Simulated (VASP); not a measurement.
## Li2Se: transverse stress against strain

Li2Se (antifluorite, Fm-3m, 18.000 Å³/atom and stress up to 0.05 GPa in the relaxed cell, cube axes along x, y and z) under a strain ε along a cube axis (axis z), the other axes held. PBE in VASP (plane waves, PAW), 600 eV, 10×10×10 Γ-centred mesh, Gaussian smearing 0.05 eV; ions are relaxed, or left where forces stay under 0.02 eV/Å, within the symmetry of each cell. Stress is positive for a compressed cell.

Here s stands for strain and y for stress xx.

```csv
strain (%),stress xx (GPa)
-1.50,0.33
-1.00,0.23
-0.50,0.14
0.00,0.05
0.50,-0.04
1.00,-0.12
1.50,-0.20
3.00,?
```

Fit y of the 7 rows that show it with a straight line. Means: s 0, y 0.056. About the means, the sum of products is -1.2350 and the sum of squares of s is 7.0000; the slope is their ratio. Least squares gives y = 0.056 - 0.1764·s. Residuals (row less fit): 0.009, -0.002, -0.004, -0.006, -0.008, 0.000, 0.009; standard error 0.008 (degrees of freedom: 5). The slope gives the elastic constant C12 = 17.6 ± 0.3 GPa (± standard error of the fit, which holds the terms cut off).

### Question
Predict the withheld y at s = 3.00 from the fit, and compare with the calculation.

### Answer
y = 0.056 - 0.1764 × 3.0 = -0.473 GPa. The calculation gives -0.42 GPa, 0.053 GPa above the prediction (7.1 % of the range of y in the table). The row lies outside the fitted rows, so this is an extrapolation. From the scatter of the fitted rows alone, a prediction at this place has a standard error of 0.012 GPa, so the miss is 4.4 times that.

A polynomial of degree 2 through the 12 other runs of the series gives -0.42 there, so most of the miss is curvature that the fit leaves out. Rows are the converged runs of the series near zero and its far end, less any whose ions stayed unrelaxed beside relaxed ones; series whose fitted rows scatter by over a few per cent of the range, as at a crossing or softening among them, aren't shown in this form. Most that stay on the fit to the last digits aren't either.
